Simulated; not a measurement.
This concerns the energy of configuration A over configuration B. The value is E(A) − E(B).

Cell A: a slab of Au (fcc, Fm-3m) cut along (111), 38 atoms, hexagonal cell of 8.70 Å (65.6 Å²), symmetry P3m1 within 0.02 Å, 11.3 Å thick under 15 Å of vacuum, in-plane vectors held at the crystal's; planes from bottom to top: Au9 × 4 | N | O, its two faces unlike (dipole correction applied); added, foreign or displaced atoms, above the top plane: NO with no bond to the solid, its nearest contact N···Au 3.07 Å; spin state with PBE: parallel moments, net moment 0.9 μB a cell, k-point mesh 5×5×1.
```
Au36NO
1.0
    8.70324     0.00000     0.00000
    4.35162     7.53722     0.00000
    0.00000     0.00000    26.27372
Au N O
36 1 1
Cartesian
 -0.00038   0.00067   7.92517
  2.90146   0.00067   7.92517
  5.80216   0.00000   7.92593
  1.45054   2.51241   7.92599
  4.35123   2.51174   7.92517
  7.25309   2.51174   7.92517
  2.90031   5.02481   7.92517
  5.80216   5.02482   7.92608
  8.70401   5.02481   7.92517
  1.45054   0.83739  10.31994
  4.35182   0.83735  10.32171
  7.25250   0.83735  10.32171
  2.90115   3.34992  10.31994
  5.80216   3.34941  10.31912
  8.70317   3.34992  10.31994
  4.35121   5.86252  10.31912
  7.25310   5.86252  10.31912
 10.15377   5.86251  10.32171
  8.70361   1.67515  12.67660
  2.90070   1.67515  12.67660
  5.80216   1.67448  12.67809
 10.15377   4.18691  12.67660
  4.34918   4.18594  12.67302
  7.25514   4.18594  12.67302
 11.60391   6.69998  12.67809
  5.80216   6.70257  12.67302
  8.70363   6.69998  12.67809
 -0.00077   0.00152  15.07457
  2.90185   0.00152  15.07457
  5.80216   0.00000  15.07615
  1.45054   2.51241  15.07553
  4.35069   2.51098  15.07457
  7.25363   2.51098  15.07457
  2.89938   5.02472  15.07457
  5.80216   5.02482  15.04123
  8.70493   5.02472  15.07457
  5.80216   5.02482  18.10842
  5.80216   5.02482  19.25876
```

Cell B: a slab of Au (fcc, Fm-3m) cut along (111), 38 atoms, hexagonal cell of 8.70 Å (65.6 Å²), symmetry P3m1 within 0.02 Å, 13.6 Å thick under 17 Å of vacuum, in-plane vectors held at the crystal's; planes from bottom to top: Au9 × 4 | N | O, its two faces unlike (dipole correction applied); added, foreign or displaced atoms, above the top plane: NO with no bond to the solid, its nearest contact N···Au 5.31 Å; spin state with PBE: parallel moments, net moment 1.0 μB a cell, k-point mesh 5×5×1.
```
Au36NO
1.0
    8.70324     0.00000     0.00000
    4.35162     7.53722     0.00000
    0.00000     0.00000    30.29602
Au N O
36 1 1
Direct
  0.00000   0.00000   0.26462
  0.33334   0.00000   0.26462
  0.66667   0.00000   0.26461
  0.00000   0.33333   0.26462
  0.33334   0.33334   0.26462
  0.66666   0.33334   0.26462
  0.00000   0.66667   0.26462
  0.33333   0.66667   0.26462
  0.66666   0.66667   0.26462
  0.11112   0.11110   0.34369
  0.44445   0.11111   0.34369
  0.77778   0.11111   0.34369
  0.11112   0.44445   0.34369
  0.44444   0.44445   0.34370
  0.77776   0.44445   0.34369
  0.11112   0.77777   0.34370
  0.44444   0.77777   0.34370
  0.77778   0.77778   0.34369
  0.88889   0.22222   0.42140
  0.22222   0.22222   0.42140
  0.55556   0.22222   0.42141
  0.88889   0.55555   0.42140
  0.22222   0.55556   0.42143
  0.55555   0.55556   0.42143
  0.88889   0.88889   0.42141
  0.22222   0.88888   0.42143
  0.55556   0.88889   0.42141
  0.00000   0.00000   0.50051
  0.33333   0.00000   0.50051
  0.66667   0.00000   0.50050
  0.00000   0.33333   0.50051
  0.33333   0.33333   0.50051
  0.66667   0.33333   0.50051
  0.00000   0.66667   0.50051
  0.33333   0.66667   0.50053
  0.66667   0.66667   0.50051
  0.33333   0.66667   0.67590
  0.33333   0.66667   0.71394
```

Plane-wave PAW calculations with the program, its PAW set soft_1, cutoff 420 eV, 500 eV for r2SCAN. The structures are relaxed with PBE+D3(BJ) to the force threshold below, within the held lattices; other levels are single points on them. Neutral cells; Fermi-Dirac smearing of at most 0.10 eV in the solids, energies taken to zero width. The lattices are those relaxed with PBE+D3(BJ), so at other levels the solids can be strained, which adds to the spread. Larger cells are relaxed from a start prepared with the learned potential CHGNet, on a coarser mesh till forces fall under 0.03 eV/Å, which some starts already meet. A dispersion term (D3(BJ), or D4 for r2SCAN) was computed beside these levels and is taken off wherever the name lacks it. Space groups of crystals are read within 0.01 Å. No zero-point or thermal terms. Both cells kept their start's symmetry, with NO upright above a gold atom. In cell B the molecule is so far out that the forces are small without a minimum nearby: it is close to a free NO over the slab, so the value is roughly the energy of weak adsorption in cell A. Spin-orbit coupling is left out. No search over spin orders was made beyond those shown. Values are for these cell sizes. Small moments in a metal shrink under a smearing of 0.1 eV, so the spin state is less sure. Cell A has symmetry P3m1 within 0.02 Å and got no random move, so less symmetric positions, which may lie lower, weren't tried. Cell B has symmetry P3m1 within 0.02 Å and got no random move, so less symmetric positions, which may lie lower, weren't tried.

Levels: PBE, PBE+D3(BJ), RPBE, r2SCAN, r2SCAN+D4.

Do the levels agree on which is lower?

too close to call: PBE (-0.02); A: PBE+D3(BJ) (-0.14), r2SCAN (-0.08), r2SCAN+D4 (-0.14); B: RPBE (0.06) (values in eV; within 0.05 eV of zero counts as too close to call). The levels shown span 0.20 eV, from PBE+D3(BJ) (-0.14) to RPBE (0.06). They disagree on the sign.
